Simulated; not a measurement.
```
CELL_PARAMETERS angstrom
      2.51960     0.00000     0.00000
     -1.25980     2.18203     0.00000
      0.00000     0.00000    20.73378
ATOMIC_POSITIONS crystal
  C  0.00000 0.00000 0.99991
  C  0.00000 0.00000 0.07562
  C  0.66667 0.33333 0.10065
  C  0.66667 0.33333 0.17519
  C  0.33333 0.66667 0.20008
  C  0.33333 0.66667 0.27466
  C  0.00000 0.00000 0.29955
  C  0.00000 0.00000 0.37408
  C  0.66667 0.33333 0.39912
  C  0.66667 0.33333 0.47481
  C  0.00000 0.00000 0.49986
  C  0.00000 0.00000 0.57433
  C  0.33333 0.66667 0.59941
  C  0.33333 0.66667 0.67501
  C  0.00000 0.00000 0.70025
  C  0.00000 0.00000 0.77586
  C  0.33333 0.66667 0.80093
  C  0.33333 0.66667 0.87545
  C  0.66667 0.33333 0.90035
  C  0.66667 0.33333 0.97487
```

Level of theory: PBE (plane waves to 420 eV, PAW). Scalar-relativistic, without spin–orbit coupling; PBE gaps are too small against experiment. Its k-point mesh 9×9×2, Fermi–Dirac width 0.01 eV.

Problem. Which polytype is this, and how does it compare with the cubic form?

Solution. C 10H (hccchchhcc), stacking ACBACABABC, hexagonality 40 %, space group P3m1 (a stacking that need not occur in nature); +7.9 meV/atom against 3C, layer spacing over a = 0.8229 (ideal 0.8165).
